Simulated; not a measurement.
We look at the energy change from cell B to cell A (net 2 Br added, other atoms rearranged, in a slab cell). Reaction: cell B + 2 Br (Cmce) → cell A. The sign is products less reactants.

Cell A: a slab of composition Hf12Br3O24 built on HfO2 (P2₁/c) (1 1 -1), with 36 atoms on that crystal's sites, 39 atoms, oblique cell of 7.30 × 6.74 Å (44.2 Å²), symmetry P1 within 0.02 Å, 11.4 Å thick under 15 Å of vacuum, in-plane vectors held at the crystal's; planes from bottom to top: O | Hf4O4 | O3 | Hf4O8 | O3 | Hf4O4 | O | Br3, its two faces unlike (dipole correction applied); foreign atoms: three Br a cell, linked with those of neighbouring cells into an endless Br chain along the first in-plane vector, not a separate Br3 unit; shortest Br–Hf distance 3.16 Å; spin state with PBE: net moment 0.5 μB a cell, k-point mesh 4×4×1.
```yaml
crystal:
  lattice:
    - [7.30343, 0.00000, 0.00000]
    - [2.98277, 6.04528, 0.00000]
    - [0.00000, 0.00000, 26.49112]
  atoms:
    - { symbol: Hf, position: [0.59405, 0.18904, 0.33364] }
    - { symbol: Hf, position: [0.59581, 0.64962, 0.35318] }
    - { symbol: Hf, position: [0.14821, 0.13929, 0.35415] }
    - { symbol: Hf, position: [0.03837, 0.70053, 0.34324] }
    - { symbol: O, position: [0.45061, 0.01737, 0.38117] }
    - { symbol: O, position: [0.74092, 0.81956, 0.31615] }
    - { symbol: O, position: [0.92601, 0.46242, 0.37314] }
    - { symbol: O, position: [0.25198, 0.35402, 0.31983] }
    - { symbol: O, position: [0.61155, 0.44000, 0.29905] }
    - { symbol: O, position: [0.57153, 0.37758, 0.39381] }
    - { symbol: O, position: [0.28145, 0.78991, 0.34103] }
    - { symbol: O, position: [0.91692, 0.05529, 0.33579] }
    - { symbol: Hf, position: [0.96558, 0.48013, 0.45227] }
    - { symbol: Hf, position: [0.97169, 0.95845, 0.47927] }
    - { symbol: Hf, position: [0.51419, 0.44001, 0.47038] }
    - { symbol: Hf, position: [0.42433, 0.99723, 0.46206] }
    - { symbol: O, position: [0.83206, 0.32016, 0.49986] }
    - { symbol: O, position: [0.10549, 0.11853, 0.43225] }
    - { symbol: O, position: [0.30373, 0.76637, 0.49118] }
    - { symbol: O, position: [0.63400, 0.67079, 0.44104] }
    - { symbol: O, position: [0.00426, 0.75059, 0.41809] }
    - { symbol: O, position: [0.93303, 0.68839, 0.51288] }
    - { symbol: O, position: [0.66138, 0.07992, 0.47199] }
    - { symbol: O, position: [0.27661, 0.35782, 0.46016] }
    - { symbol: Hf, position: [0.34241, 0.78700, 0.57837] }
    - { symbol: Hf, position: [0.34281, 0.24856, 0.59946] }
    - { symbol: Hf, position: [0.89990, 0.73602, 0.58754] }
    - { symbol: Hf, position: [0.79058, 0.29757, 0.57836] }
    - { symbol: O, position: [0.19384, 0.62082, 0.61493] }
    - { symbol: O, position: [0.48869, 0.41746, 0.55156] }
    - { symbol: O, position: [0.68771, 0.07561, 0.61183] }
    - { symbol: O, position: [0.01093, 0.97621, 0.55834] }
    - { symbol: O, position: [0.37155, 0.05705, 0.53883] }
    - { symbol: O, position: [0.31977, 0.99659, 0.63294] }
    - { symbol: O, position: [0.02368, 0.38163, 0.59397] }
    - { symbol: O, position: [0.65691, 0.64679, 0.59105] }
    - { symbol: Br, position: [0.43282, 0.30066, 0.71401] }
    - { symbol: Br, position: [0.05493, 0.40078, 0.72867] }
    - { symbol: Br, position: [0.81250, 0.26566, 0.69969] }
```

Cell B: a slab of HfO2 (P2₁/c) cut along (1 1 -1), 37 atoms, oblique cell of 7.30 × 6.74 Å (44.2 Å²), symmetry P1 within 0.02 Å, 10.1 Å thick under 16 Å of vacuum, in-plane vectors held at the crystal's; planes from bottom to top: Hf4O5 | O3 | Hf4O8 | O3 | Hf4O4 | O | Br, its two faces unlike (dipole correction applied); added, foreign or displaced atoms, above the top plane: Br bound to 2 Hf at 2.84–3.22 Å; spin state with PBE: parallel moments, net moment 1.0 μB a cell, k-point mesh 4×4×1.
```yaml
crystal:
  lattice:
    - [7.30343, 0.00000, 0.00000]
    - [2.98277, 6.04528, 0.00000]
    - [0.00000, 0.00000, 26.49112]
  atoms:
    - { symbol: Hf, position: [0.59640, 0.17800, 0.33660] }
    - { symbol: Hf, position: [0.59809, 0.63874, 0.35631] }
    - { symbol: Hf, position: [0.15030, 0.12827, 0.35676] }
    - { symbol: Hf, position: [0.03982, 0.69028, 0.34593] }
    - { symbol: O, position: [0.45235, 0.00652, 0.38423] }
    - { symbol: O, position: [0.74172, 0.80950, 0.31906] }
    - { symbol: O, position: [0.92794, 0.45166, 0.37553] }
    - { symbol: O, position: [0.25486, 0.34264, 0.32273] }
    - { symbol: O, position: [0.61180, 0.43028, 0.30214] }
    - { symbol: O, position: [0.57970, 0.36227, 0.39714] }
    - { symbol: O, position: [0.28360, 0.77787, 0.34486] }
    - { symbol: O, position: [0.92029, 0.04407, 0.33721] }
    - { symbol: Hf, position: [0.96641, 0.46879, 0.45457] }
    - { symbol: Hf, position: [0.97199, 0.94946, 0.48202] }
    - { symbol: Hf, position: [0.51470, 0.43012, 0.47342] }
    - { symbol: Hf, position: [0.42402, 0.98811, 0.46494] }
    - { symbol: O, position: [0.83244, 0.31067, 0.50252] }
    - { symbol: O, position: [0.10539, 0.10817, 0.43478] }
    - { symbol: O, position: [0.30375, 0.75709, 0.49423] }
    - { symbol: O, position: [0.63447, 0.66102, 0.44404] }
    - { symbol: O, position: [0.00057, 0.74397, 0.42055] }
    - { symbol: O, position: [0.94499, 0.67146, 0.51503] }
    - { symbol: O, position: [0.66101, 0.06767, 0.47680] }
    - { symbol: O, position: [0.27866, 0.34816, 0.46085] }
    - { symbol: Hf, position: [0.33769, 0.78149, 0.58113] }
    - { symbol: Hf, position: [0.33350, 0.24474, 0.60219] }
    - { symbol: Hf, position: [0.90075, 0.72028, 0.58893] }
    - { symbol: Hf, position: [0.78430, 0.29152, 0.58174] }
    - { symbol: O, position: [0.19157, 0.60998, 0.61731] }
    - { symbol: O, position: [0.48502, 0.40426, 0.55432] }
    - { symbol: O, position: [0.68029, 0.05072, 0.61102] }
    - { symbol: O, position: [0.00478, 0.96916, 0.56171] }
    - { symbol: O, position: [0.35086, 0.06165, 0.54105] }
    - { symbol: O, position: [0.32357, 0.98645, 0.63587] }
    - { symbol: O, position: [0.01468, 0.37332, 0.59995] }
    - { symbol: O, position: [0.65285, 0.64500, 0.58607] }
    - { symbol: Br, position: [0.64000, 0.30159, 0.68189] }
```

Reference: Br (Cmce), 4 atoms in the cell, k-point mesh 10×10×4 on the run's own vectors. Conventional cell: a = 6.9814 Å, b = 4.1470 Å, c = 8.5786 Å, α = β = γ = 90.00°.

Plane-wave PAW calculations with the program, its default PAW set, cutoff 420 eV, 500 eV for r2SCAN. The structures are at rest with PBE+D3(BJ), within the held lattices; other levels are single points on them. HSE06 runs on coarser k-point meshes, mended by the PBE difference between the two meshes. Some cells are metallic or hold partly filled levels, where a hybrid on a coarse mesh is less sure. Neutral cells; Fermi-Dirac smearing of at most 0.05 eV in the solids, energies taken to zero width. The lattices are those relaxed with PBE+D3(BJ) or held as stated, so at other levels the solids can be strained, which adds to the spread. Larger cells are relaxed from a start prepared with the learned potential CHGNet, on a coarser mesh till forces fall under 0.03 eV/Å, which some starts already meet. A dispersion term (D3(BJ), or D4 for r2SCAN) was computed beside these levels and is taken off wherever the name lacks it. The PAW files were made for PBE and serve at the other functionals too. Space groups of crystals are read within 0.01 Å. No zero-point or thermal terms. The structures are the rest points that the relaxations reached, not proven lowest. The runs are scalar-relativistic, without spin-orbit coupling. No search over spin orders was made beyond those shown. Values are for these cell sizes.

Task: Estimate the value that r2SCAN returns for this input.

Result: -0.05 eV, for cell B + 2 Br (Cmce) → cell A.

Task: List the value at the remaining levels and say how far they part.

Result: 
| Level | value (eV) | less r2SCAN |
|---|---|---|
| PBE | -0.24 | -0.19 |
| PBE+D3(BJ) | -0.23 | -0.18 |
| r2SCAN+D4 | -0.03 | 0.02 |
| HSE06 | 0.06 | 0.11 |

The levels shown span 0.30 eV, from PBE (-0.24) to HSE06 (0.06). They disagree on the sign.
